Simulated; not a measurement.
Slabs of group IV semiconductors, relaxed in 1x1 cells from symmetric ideal cuts: surface energy (J/m²) by functional, in the program (plane waves, PAW). The cuts and outer spacings named are those before relaxation. Some faces rebonded strongly: on diamond (221) and (332), atoms from below moved out past the first layer. Silicon (320) lost its symmetry on relaxing, so its value is a mean over two faces that may differ. All structures are PBE's; the other columns are single points with references at the same level. No spin-orbit coupling, Hubbard U or dispersion. No starting moments were set, so magnetic states of dangling bonds may be missed. A star marks a polymorph or high-symmetry phase that is not the 0 K ground state; diamond is left unstarred, though graphite is carbon's ground state.

```
system                                                                                          PBE   LDA  PBEsol  RPBE  r2SCAN
---------------------------------------------------------------------------------------------  ----  ----  ------  ----  ------
diamond (311), ideal cut with outer spacing 0.81 Å                                             6.78  7.61    7.18  6.40    7.33
diamond (221), ideal cut with outer spacing 0.30 Å                                             4.66  5.59       ?  4.27    5.13
diamond (100), ideal cut with outer spacing 0.89 Å                                             8.46  9.25    8.90  8.12    9.00
2H silicon carbide* (11-20) (cut with 2 C + 2 Si on top), ideal cut with outer spacing 1.55 Å  2.58  2.87    2.77     ?    2.81
silicon (320), ideal cut with outer spacing 0.38 Å                                             1.45  1.64    1.55  1.35       ?
4H silicon carbide (10-10) (cut with C + Si on top), ideal cut with outer spacing 0.89 Å       2.86  3.16    3.05  2.71    3.15
diamond (332), ideal cut with outer spacing 0.38 Å                                             6.55  7.53    7.14  6.15    7.07
diamond (320), ideal cut with outer spacing 0.25 Å                                             5.58  6.21    5.94  5.29    6.02
germanium (211), ideal cut with outer spacing 1.18 Å                                           1.04  1.28    1.19  0.94    1.28
2H silicon carbide* (10-10) (cut with C + Si on top), ideal cut with outer spacing 0.89 Å      2.34  2.59       ?  2.21    2.55
diamond (331), ideal cut with outer spacing 0.20 Å                                             4.74  5.44    5.20  4.44    5.17
silicon (311), ideal cut with outer spacing 1.24 Å                                             1.51  1.63    1.55  1.43       ?
```

Question: Fill in the missing entries.

Answer: 
- diamond (221), ideal cut with outer spacing 0.30 Å, PBEsol: 5.26
- 2H silicon carbide* (11-20) (cut with 2 C + 2 Si on top), ideal cut with outer spacing 1.55 Å, RPBE: 2.43
- silicon (320), ideal cut with outer spacing 0.38 Å, r2SCAN: 1.68
- 2H silicon carbide* (10-10) (cut with C + Si on top), ideal cut with outer spacing 0.89 Å, PBEsol: 2.51
- silicon (311), ideal cut with outer spacing 1.24 Å, r2SCAN: 1.77

The rows are a random draw from the class, without slabs that broke up, higher cuts of a face and adsorbates that left their site. Mean shift from PBE over these rows: LDA 0.52 J/m² (from 0.13 to 0.98, 12 rows); PBEsol 0.31 J/m² (from 0.05 to 0.61, 12 rows); RPBE -0.23 J/m² (from -0.41 to -0.08, 12 rows); r2SCAN 0.37 J/m² (from 0.21 to 0.55, 12 rows).

The program is an electronic-structure code.
